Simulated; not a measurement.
Unnamed-code run on LuCl₃ (P6_3/mmc, 8 atoms in the cell): self-consistent single point.

Method of the run: LDA (PW92) with spin-orbit coupling, PAW files made with PBE (plane waves; the unnamed code).

```
CELL_PARAMETERS angstrom
      9.50178     0.00000     0.00000
     -4.75089     8.22878     0.00000
      0.00000     0.00000     3.48646
ATOMIC_POSITIONS crystal
  Lu 0.66667 0.33333 0.25000
  Lu 0.33333 0.66667 0.75000
  Cl 0.78410 0.21590 0.75000
  Cl 0.21590 0.78410 0.25000
  Cl 0.56820 0.78410 0.25000
  Cl 0.43180 0.21590 0.75000
  Cl 0.78410 0.56820 0.75000
  Cl 0.21590 0.43180 0.25000
```

Reference input (self-consistent single point, DFT, LDA (PW92), plane waves, PAW files made with PBE): basis.ecutwfc = 420 eV; kpoints.mp_grid.grid = 2 2 5; hamiltonian.xc = lda; hamiltonian.pseudopotentials = {kind: paw} (the program's default PAW files); scf.occupations.method = fixed. This run's input differs from it in these lines:

Unnamed-code input:
```diff
@@ -21,3 +21,6 @@
   xc: lda
-  pseudopotentials: { paw: { folder: ./paw }, kind: paw }
+  pseudopotentials: { paw: { folder: ./paw }, kind: paw_fr }
+magnetization:
+  noncollinear: true
+  spin_orbit: true
 scf:
```

The program printed (abridged):

```
SCF iter   1: F=—  HF=-35318.488220 eV  |F-HF|=—  |Δ(HF+E_count)|=         —  Δρ=1.05e-1  dr2=8.88e1  dr2_m=0.00e0 (ungated)  ethr=3.10e-3  |M|=0.00e0 ∫|m|=0.00e0 μB  |m|>n=0.0e0 m-floor=0.0e0 τ_xc=0.0e0  β_m=0.30  ⟨swp⟩=5.5  Hψ=1529  notcnv=0  defer=94
all-band conjugate gradients solve this SCF's bands
preconditioner: auto → Resta (q_TF=auto, 2.277 Å⁻¹)
   [... lines left out ...]
SCF iter  10: F=—  HF=-35300.918997 eV  |F-HF|=—  |Δ(HF+E_count)|=   2.09e-6  Δρ=8.63e-6  dr2=1.64e-7  dr2_m=0.00e0 (ungated)  ethr=9.96e-9  |M|=0.00e0 ∫|m|=0.00e0 μB  |m|>n=0.0e0 m-floor=0.0e0 τ_xc=0.0e0  β_m=0.98  ⟨swp⟩=2.7  Hψ=618  notcnv=0  defer=94
SCF iter  11: F=-35300.918997 eV  HF=-35300.918997 eV  |F-HF|=6.41e-9  |Δ(HF+E_count)|=   1.68e-8  Δρ=2.12e-6  dr2=1.21e-8  dr2_m=0.00e0 (ungated)  ethr=1.09e-10  |M|=0.00e0 ∫|m|=0.00e0 μB  |m|>n=0.0e0 m-floor=0.0e0 τ_xc=0.0e0  ⟨swp⟩=18.8  Hψ=2868  notcnv=0
SCF 1 converged in 11 iterations: F = -35300.918997 eV  dr2 = 1.21e-8
Magnetization: |M| = 0.0000 μB,  M = (+0.0000, +0.0000, +0.0000) μB
Absolute magnetization: 0.0000 μB (∫|m|)
  site 0: m = (+0.0000, +0.0000, +0.0000) μB, |m| = 0.0000 μB  (R = 1.07 Å)
  site 1: m = (+0.0000, +0.0000, +0.0000) μB, |m| = 0.0000 μB  (R = 1.07 Å)
  site 2: m = (+0.0000, +0.0000, +0.0000) μB, |m| = 0.0000 μB  (R = 1.07 Å)
  site 3: m = (+0.0000, +0.0000, +0.0000) μB, |m| = 0.0000 μB  (R = 1.07 Å)
  site 4: m = (+0.0000, +0.0000, +0.0000) μB, |m| = 0.0000 μB  (R = 1.07 Å)
  site 5: m = (+0.0000, +0.0000, +0.0000) μB, |m| = 0.0000 μB  (R = 1.07 Å)
  site 6: m = (+0.0000, +0.0000, +0.0000) μB, |m| = 0.0000 μB  (R = 1.07 Å)
  site 7: m = (+0.0000, +0.0000, +0.0000) μB, |m| = 0.0000 μB  (R = 1.07 Å)
Free energy (F): -35300.918997 eV
   [... lines left out ...]
Fermi energy:    0.876972 eV
   [... lines left out ...]
  atom   8  Cl     0.00000000     0.36998471     0.00000000
--- Stress (GPa, compression-positive) ---
       -1.781180       0.000000       0.000000
        0.000000      -1.781180       0.000000
        0.000000       0.000000      -3.169830
  P = ⅓ Tr σ = -2.2441 GPa (-22.441 kbar)
  The stress holds the Pulay correction. Without it, at fixed plane waves, as pw.x and ABINIT print it: P = -2.3253 GPa
```

The run converged in 11 iterations. Against the reference run the pressure hardly changes (-2.18 to -2.24 GPa), the largest force goes from 0.356 to 0.370 eV/Å and the gap on the mesh hardly changes (3.379 to 3.378 eV).

The starting cell comes from a database of computed structures (which also holds hypothetical and non-ambient phases and stackings), without a prior relaxation at this level. Its lattice was rescaled by a random factor within 2.5 % of one. The unnamed code's pressure includes its estimate of the finite-basis (Pulay) stress.

Cost on one core of a shared machine: roughly 40 s.
